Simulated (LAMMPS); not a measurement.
Symmetric tilt boundaries about [001] in Cu (fcc) at 0 K, each the lowest of many starting structures.

Method: classical force field (static), pair style eam/alloy, file CuNi.eam.alloy, run in LAMMPS.

```
rotation (°)      energy    Σ  excess volume     plane
------------  ----------  ---  -------------  --------
70            0.737 J/m²  149         0.22 Å  (10 7 0)
71.1          0.715 J/m²   37         0.22 Å     (750)
72.1          0.700 J/m²  185         0.21 Å  (11 8 0)
77.3          0.567 J/m²   41         0.21 Å     (540)
79.6          0.498 J/m²   61         0.18 Å     (650)
```
